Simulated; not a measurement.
A 64-atom cell of Cu on the Ga site + Ga on the Cu site in chalcopyrite CuGaSe2, charge 0, off equilibrium (a step of a relaxation). Method: PBE, PAW (plane waves to 420 eV). 2×2×2 shifted k-points, no spin polarisation. The relaxation began from host sites, with small random moves.

```
64
Lattice="11.340 0.000 0.000 0.000 11.340 0.000 0.000 0.000 11.267" Properties=species:S:1:pos:R:3 pbc="T T T"
Cu    -0.008     0.001     0.004
Ga    -0.034     2.785     2.814
Cu     2.837     0.009     8.453
Cu     2.838     2.894     5.641
Cu    -0.016    -0.050     5.663
Ga    -0.006     2.830     8.446
Ga     2.854    -0.046     2.784
Ga     2.830     2.829     0.004
Se     1.377     1.362     1.385
Se     1.394     4.264     4.195
Se     1.416     4.295     9.863
Se     1.414     1.464     7.044
Se     4.222     4.247     7.037
Se     4.246     1.376     9.860
Se     4.246     1.447     4.221
Se     4.291     4.259     1.412
Cu    -0.002     5.677    -0.005
Cu     0.001     8.499     2.824
Cu     2.838     5.668     8.459
Cu     2.832     8.509     5.626
Ga     0.007     5.675     5.636
Ga    -0.001     8.503     8.459
Ga     2.843     5.667     2.817
Ga     2.844     8.505     0.002
Se     1.383     7.082     1.401
Se     1.398     9.871     4.280
Se     1.409     9.957     9.862
Se     1.452     7.088     7.051
Se     4.222     9.925     7.049
Se     4.245     7.057     9.860
Se     4.260     7.123     4.221
Se     4.287     9.914     1.413
Cu     5.673    -0.003     0.008
Cu     5.666     2.841     2.822
Cu     8.511     0.004     8.456
Cu     8.485     2.783     5.656
Ga     5.675     0.005     5.628
Ga     5.663     2.833     8.456
Ga     8.483    -0.046     2.848
Ga     8.507     2.829    -0.006
Se     7.052     1.423     1.401
Se     7.094     4.219     4.219
Se     7.087     4.282     9.866
Se     7.119     1.425     7.040
Se     9.894     4.247     7.040
Se     9.923     1.376     9.853
Se     9.980     1.435     4.221
Se     9.949     4.249     1.409
Cu     5.679     5.671     0.000
Cu     5.676     8.498     2.814
Cu     8.499     5.676     8.449
Cu     8.502     8.512     5.629
Ga     5.662     5.671     5.638
Ga     5.673     8.496     8.450
Ga     8.501     5.677     2.813
Ga     8.504     8.506     0.009
Se     7.056     7.083     1.401
Se     7.095     9.890     4.222
Se     7.085     9.965     9.863
Se     7.122     7.093     7.035
Se     9.896     9.920     7.042
Se     9.926     7.046     9.863
Se     9.917     7.129     4.224
Se     9.966     9.920     1.406
```

### Question
Which atoms (counted from 1) feel the largest forces, and how much energy is released by the end of this relaxation?

### Answer

```tsv
atom	Fx	Fy	Fz	size (eV/Å)
Ga7	-0.34	-0.71	1.33	1.55
Se47	-0.44	-0.57	0.66	0.98
Ga21	-0.62	0.40	0.46	0.88
Ga23	0.30	0.53	-0.56	0.83
Ga39	0.27	0.53	-0.54	0.80
Ga22	-0.54	0.37	-0.38	0.76
```
Relaxation lowers the energy by 0.61 eV.
